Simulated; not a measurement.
GeH3 on the (111) surface of silicon (2x2 Si adatom at T4; a constructed slab, bottom: 4 H on 4 bottom sites), one in a cell of 52 Å², started at the site 'bridge Si-Si (span 4.5 Å)'

All values below come from PBE (plane waves to 420 eV, PAW).

Set-up: 41 atoms, 12.9 Å thick at the start with caps and adatoms under the adsorbate (thin: gaps and levels are the slab's own); mesh 3x3x1; 0.01 eV smearing; dipole correction on; 20 atoms held, the rest relaxed; no symmetry held; spin-polarised, ending with about 1.0 μB a cell; orders that need a larger cell were not tried, no spin-orbit, no U, no dispersion correction. At the end it is bonded to 2 Si. In PBE it is, or lies within 0.03 eV of, the lowest of the starts that converged.

```yaml
energy of the end state, in which the adsorbate came apart, against GeH4(g) − ½ H2(g): -1.68 eV
gap of the slab on its k-mesh: 0.59 eV
highest filled level below the top vacuum level: 4.61 eV
change of the step from the bottom to the top vacuum level, against the clean slab: -0.33 eV
energy released by relaxation: 4.11 eV
height of the binding atom over the mean of the host atoms within 0.3 Å of the top one: 0.598 Å
magnetic moment of the cell: 1.00 μB
largest move of a host atom: 1.49 Å
caution: the clean host was not checked against rearrangement in a larger or rattled cell
caution: the host itself rearranges in this cell, so the energy holds part of a reconstruction
note: in the relaxation the adsorbate left its starting site by 1.5 Å
cost: very roughly 30 core-minutes
```

A negative adsorption energy means that the adsorbate is more stable on the surface than in its reference.
